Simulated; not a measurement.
Start from HfO₂ in the fluorite structure (space group Fm-3m, No. 225; a = 5.058 Å).

It is then changed as follows: a fraction x = 0.5 of the Hf sites is given to Zr, ordered in a cell of 6 atoms (starting symmetry P4/mmm) and fully relaxed.

The other end (x = 1) is ZrO2 in the fluorite structure (space group Fm-3m, No. 225): 10.98 Å³/atom, gap 3.89 eV; this end may not be an ambient phase.

Levels (PAW): r2SCAN (500 eV, without spin-orbit coupling); HSE06 (420 eV, spin-orbit coupling left out).

The geometry is relaxed with r2SCAN.

| Item | Value |
|---|---|
| r2SCAN band gap | 3.85 eV |

With HSE06 at the same geometry, the band gap rises by 1.10 eV (3.85 eV → 4.95 eV).

Single points use the geometry relaxed with r2SCAN. The hybrid gap comes from the SCF mesh plus the semilocal run's edge points and a few special points and is an upper bound. Each cell is one ordered arrangement of few atoms, which overstates ordering effects compared with a random alloy. Spin-orbit coupling, missing from the scalar runs, can matter with Hf. Stability against distortions was not tested. This is not the structure that HfO2 has at room temperature and ambient pressure. This is not the structure that ZrO2 has at room temperature and ambient pressure.
